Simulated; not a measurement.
Starting structure for the (310) surface of alpha tin in its 1x1 cell, outermost plane spacing 1.05 Å in the ideal cut.

```
CELL_PARAMETERS angstrom
      6.65695     0.00000     0.00000
      0.00000    10.52557     0.00000
      0.00000     0.00000    27.00000
ATOMIC_POSITIONS crystal
  Sn 0.50000 0.70000 0.30508
  Sn 0.75000 0.20000 0.30508
  Sn 0.00000 0.40000 0.34407
  Sn 0.25000 0.90000 0.34407
  Sn 0.50000 0.10000 0.38305
  Sn 0.75000 0.60000 0.38305
  Sn 0.00000 0.80000 0.42203
  Sn 0.25000 0.30000 0.42203
  Sn 0.50000 0.50000 0.46102
  Sn 0.75000 0.00000 0.46102
  Sn 0.00000 0.20000 0.50000
  Sn 0.25000 0.70000 0.50000
  Sn 0.50000 0.90000 0.53898
  Sn 0.75000 0.40000 0.53898
  Sn 0.00000 0.60000 0.57797
  Sn 0.25000 0.10000 0.57797
  Sn 0.50000 0.30000 0.61695
  Sn 0.75000 0.80000 0.61695
  Sn 0.00000 0.00000 0.65593
  Sn 0.25000 0.50000 0.65593
  Sn 0.50000 0.70000 0.69492
  Sn 0.75000 0.20000 0.69492
```

All values below come from PBE (plane waves to 420 eV, PAW).

Slab: 22 atoms, 10.5 Å thick at the start; k 6x4x1, smearing 0.1 eV, dipole-corrected; all atoms relaxed; start symmetry kept, larger cells not searched; no spin, no spin-orbit, no U.

Task: Which atoms move most when this structure relaxes, how far, and what energy is gained?

Result: the energy falls by 2.52 eV. Moves over a fifth of the largest (Å, atoms counted from 1):

| atom | Δx | Δy | Δz |
|---|---|---|---|
| Sn1 | -1.13 | -0.14 | 0.86 |
| Sn2 | 1.13 | -0.14 | 0.86 |
| Sn21 | -1.13 | 0.14 | -0.86 |
| Sn22 | 1.13 | 0.14 | -0.86 |
| Sn3 | 0.34 | 0.59 | -0.19 |
| Sn4 | -0.34 | 0.59 | -0.19 |
| Sn19 | 0.34 | -0.59 | 0.19 |
| Sn20 | -0.34 | -0.59 | 0.19 |

Path of the relaxation:

```tsv
step	E − E_final (eV)	largest force component (eV/Å)
1	2.520	0.222
3	1.989	0.240
5	1.425	0.278
7	0.723	0.194
9	0.171	0.164
11	0.011	0.038
14	0.001	0.029
16	0.000	0.006
```
